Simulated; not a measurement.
Structures of equal composition on the (0001) surface of 4H silicon carbide (Si plane on top): (√3x√3)R30° Pb adatom at H3; (√3x√3)R30° Pb adatom at T4. The slabs share one bottom face, and each structure is named by its start. These are constructed structures in small cells; real faces may alloy, dewet or reconstruct in larger ones, and not all known structures of the face are among them. Slabs of about 10 Å, Fermi-Dirac smearing of 0.025 eV. Bottom of the slabs: H caps. Relaxed from the named starts with such symmetry as they have, on meshes of like density; energies extrapolated to zero smearing; spin only where a row says so; no spin-orbit coupling, no U. Brackets mark spin-polarised runs, whose order is one that fits the cell. Where a second, spin-polarised start was run, the lower counts.

Calculation: PBE (plane waves to 420 eV, PAW).

Problem. Order them by energy per 1x1 cell (lowest first) at the level PBE.

Solution. (√3x√3)R30° Pb adatom at T4 (0.000 eV [spin, 1.0 μB a cell], a narrow gap of 0.08 eV by band count), (√3x√3)R30° Pb adatom at H3 (0.095 eV [spin, 1.0 μB a cell], a narrow gap of 0.08 eV by band count)
